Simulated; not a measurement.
## Short convergence ladders for ScSi (Cmcm, 4 atoms in the cell)

```xyz
4
Lattice="1.9870 -4.9287 0.0000 1.9870 4.9287 0.0000 0.0000 0.0000 3.6491" Properties=species:S:1:pos:R:3 pbc="T T T"
Sc     1.9870     3.5565     0.9123
Sc     1.9870    -3.5565     2.7368
Si     1.9870     0.7941     0.9123
Si     1.9870    -0.7941     2.7368
```

Base method: LDA (PW92), default PAW files made with PBE (plane waves).

Base settings: basis.ecutwfc = 420 eV; kpoints.mp_grid.grid = 9 9 9; hamiltonian.xc = lda; hamiltonian.pseudopotentials = {kind: paw} (the program's default PAW files); scf.occupations.method = fermi_dirac; scf.occupations.width = 0.1 eV.

Core times come from one kind of shared machine, to one figure; runs under 30 s give none.

**Zone-centre phonons against the cutoff**

In this ladder: phonons.method = dfpt.

The mesh stays at the base's, so the ladder's end is converged at best in this setting alone.

Frequencies are those of the unrelaxed cell, without the LO-TO term of polar crystals.

Only quantities that move along the ladder and can be compared are tabulated.

| basis.ecutwfc | highest zone-centre frequency (cm⁻¹) | lowest optical frequency (cm⁻¹) | core time / last (rough) |
|---|---|---|---|
| 210 eV | 394.9 | 178.6 | 0.2 |
| 250 eV | 391.6 | 185.1 | 0.3 |
| 295 eV | 387.9 | 183.7 | 0.3 |
| 355 eV | 388.1 | 182.6 | 0.4 |
| 420 eV | 388.4 | 182.9 | 0.6 |
| 630 eV | 388.4 | 182.9 | 1 |

Coarsest basis.ecutwfc that holds the lowest optical frequency within 2 cm⁻¹ of the last step, with all finer ones: 295 eV, at about 0.3 of the last step's time; the step before is off by 2.2 cm⁻¹.

Coarsest basis.ecutwfc that holds the highest zone-centre frequency within 2 cm⁻¹ of the last step, with all finer ones: 295 eV, at about 0.3 of the last step's time; the step before is off by 3.2 cm⁻¹.

**Zone-centre phonons against the mesh**

In this ladder: phonons.method = dfpt.

Frequencies are those of the unrelaxed cell, without the LO-TO term of polar crystals.

Only quantities that move along the ladder and can be compared are tabulated.

```csv
kpoints.mp_grid.grid,highest zone-centre frequency (cm⁻¹),lowest optical frequency (cm⁻¹),core time / last (rough)
3 3 3,397.0,181.7,–
5 5 5,389.4,179.7,–
7 7 7,387.1,180.5,0.03
11 11 11,388.1,182.9,0.08
13 13 13,387.8,182.6,0.1
20 20 21,387.8,182.6,1
```

Coarsest kpoints.mp_grid.grid that holds the highest zone-centre frequency within 2 cm⁻¹ of the last step, with all finer ones: 5 5 5; the step before is off by 9.2 cm⁻¹.

Coarsest kpoints.mp_grid.grid that holds the lowest optical frequency within 1 cm⁻¹ of the last step, with all finer ones: 11 11 11, at about 0.08 of the last step's time; the step before is off by 2.1 cm⁻¹.

**The force threshold of a relaxation**

On ScSi (Cm, 4 atoms in the cell): one atom moved by 0.15 angstrom.

In this ladder: relax = atoms.

The mesh stays at the base's, so the ladder's end is converged at best in this setting alone.

Only quantities that move along the ladder and can be compared are tabulated.

```csv
relax.f_tol,largest force left (eV/Å),relaxation steps,core time / last (rough)
0.2 eV/Å,0.0218,3,0.5
0.05 eV/Å,0.0215,4,0.7
0.02 eV/Å,0.0028,5,0.8
0.005 eV/Å,0.0017,5,0.8
0.001 eV/Å,0.0001,6,1
```

Coarsest relax.f_tol that holds the largest force left within 0.01 eV/Å of the last step, with all finer ones: 0.02 eV/Å; the step before is off by 0.021 eV/Å.

On the base run: the starting cell comes from a database of computed structures (which also holds hypothetical and non-ambient phases and stackings), without a prior relaxation at this level. Its lattice was rescaled by up to half a per cent. In the base run, with a pressure of about -4 GPa the cell is away from its equilibrium volume at this level.

Keys are those of the program.
